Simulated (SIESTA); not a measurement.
SIESTA run on RuOF₄ (P1, 24 atoms in the cell): relaxation of cell and atoms.

Level of theory: GGA PBEsol, numerical atomic orbitals DZP, PseudoDojo PBEsol standard norm-conserving potentials (rewritten from UPF to PSML) run with SIESTA.

```
RuOF4
1.0
    6.26700     0.00000     0.00000
    0.00000     8.84945     0.00000
   -6.11681     0.00000     6.47649
Ru O F
4 4 16
Direct
  0.19726   0.81703   0.14892
  0.81201   0.17977   0.85054
  0.80304   0.32167   0.34952
  0.20500   0.67613   0.65646
  0.81830   0.36292   0.85843
  0.16969   0.63576   0.13586
  0.18140   0.86033   0.64092
  0.82308   0.13774   0.36134
  0.16971   0.11289   0.12287
  0.82757   0.88875   0.87712
  0.83892   0.61554   0.37904
  0.16427   0.39033   0.61639
  0.45787   0.11847   0.58902
  0.54699   0.88040   0.41360
  0.54580   0.62693   0.91105
  0.45399   0.37453   0.09005
  0.38219   0.87887   0.06000
  0.60881   0.12139   0.93591
  0.61477   0.37911   0.43655
  0.38106   0.62217   0.56405
  0.02540   0.61377   0.74713
  0.98171   0.38316   0.25834
  0.97672   0.11665   0.75133
  0.01440   0.88570   0.24556
```

Reference input (self-consistent single point, DFT, GGA PBEsol, numerical atomic orbitals DZP, PseudoDojo PBEsol standard norm-conserving potentials (rewritten from UPF to PSML)): XC.functional = GGA; XC.authors = PBEsol; potentials = PseudoDojo PBEsol standard; PAO.BasisSize = DZP; PAO.EnergyShift = 0.01 Ry; MeshCutoff = 300 Ry; kgrid.MonkhorstPack = 4 3 3 shifted by 0.5 0.5 0.5; OccupationFunction = MP; OccupationMPOrder = 0; ElectronicTemperature = 50 meV; MaxSCFIterations = 150; SCF.Mixer.Method = Pulay. This run's input differs from it in these lines:

```diff
@@ -49,3 +49,3 @@
 PAO.EnergyShift              0.01 Ry
-MeshCutoff                   300 Ry
+MeshCutoff                   420 Ry
 %block kgrid.MonkhorstPack
@@ -65,2 +65,7 @@
 Diag.ParallelOverK           true
+MD.TypeOfRun                 FIRE
+MD.Steps                     40
+MD.MaxForceTol               0.02 eV/Ang
+MD.VariableCell              true
+MD.MaxStressTol              0.05 GPa
 WriteForces                  true
```

The program printed (abridged):

```
        iscf     Eharris(eV)        E_KS(eV)     FreeEng(eV)     dDmax    Ef(eV) dHmax(eV)
   scf:    1   -22942.764327   -23291.397123   -23291.397123  1.202608 -0.598573 37.221480
   scf:    2   -23462.592566   -23386.669849   -23386.669849  0.383259 -2.863100 24.253331
   scf:    3   -23387.337199   -23433.990106   -23433.990106  0.511586 -5.631921 13.621647
   scf:    4   -23098.021251   -23345.615675   -23345.615700  0.453835 -2.995033 26.630529
   scf:    5   -23483.674155   -23439.460424   -23439.460477  0.342834 -5.327572 10.313544
   [... 18 lines left out ...]
   scf:   24   -23451.270753   -23451.270746   -23451.270747  0.000303 -5.887278  0.003504
   scf:   25   -23451.270750   -23451.270748   -23451.270749  0.000134 -5.887578  0.002253
   scf:   26   -23451.270749   -23451.270748   -23451.270749  0.000043 -5.887643  0.001203
   scf:   27   -23451.270749   -23451.270749   -23451.270750  0.000077 -5.887821  0.000595
SCF Convergence by DM+H criterion
max |DM_out - DM_in|         :     0.0000768466
max |H_out - H_in|      (eV) :     0.0005953423
SCF cycle converged after 27 iterations

Using DM_out to compute the final energy and forces

siesta: E_KS(eV) =           -23451.2707

siesta: E_KS - E_eggbox =    -23451.2707

siesta: Atomic forces (eV/Ang):
     1   -1.590032    3.674602    0.140348
   [... lines left out ...]
siesta: Pressure (static):        -63.85828784  kBar
siesta: Pressure (total):        -63.85828784  kBar
No target stress found, assuming hydrostatic MD.TargetPressure.
Target stress (kBar)
   [... later relaxation steps left out ...]
outcell: Cell volume (Ang**3)        :    280.3051
        iscf     Eharris(eV)        E_KS(eV)     FreeEng(eV)     dDmax    Ef(eV) dHmax(eV)
siesta: Pressure (static):          1.34172509  kBar
siesta: Pressure (total):          1.34172509  kBar
outcell: Cell volume (Ang**3)        :    280.3051
siesta: FreeEng =    -23453.588939
   [... lines left out ...]
              0.021   0.021   0.005   0.005   0.004

Species: F
Atom  Qatom  Qorb
               2s      2s      2py     2pz     2px     2py     2pz     2px
               3Pdxy   3Pdyz   3Pdz2   3Pdxz   3Pdx2-y2
   9  7.250   1.833   0.046   1.817   1.798   2.016  -0.062  -0.112  -0.110
              0.003   0.005   0.007   0.005   0.003
  10  7.251   1.833   0.046   1.817   1.802   2.015  -0.064  -0.113  -0.110
   [... 29 lines left out ...]

mulliken: Qtot =      200.000

Mulliken Atomic Populations:
Atom #   charge [q] valence [e]  Species
     1     0.941671   15.058329  Ru
     2     0.941086   15.058914  Ru
     3     0.942502   15.057498  Ru
     4     0.941267   15.058733  Ru
     5    -0.061772    6.061772  O
     6    -0.061990    6.061990  O
     7    -0.061679    6.061679  O
   [... 17 lines left out ...]
 Total     0.000000
```

The relaxation ended unconverged at its limit of 40 steps, with a largest force of 0.40 eV/Å. It was run without spin polarization, although Ru(VI) is a d² ion that can carry a moment; magnetic states weren't tried.

The starting cell comes from a database of computed structures (which also holds hypothetical and non-ambient phases and stackings), without a prior relaxation at this level. Its atoms were displaced at random from the sites of space group no. 14. Values carry the incompleteness of an atom-centred basis.

Cost on one core of a shared machine: roughly 60 min.
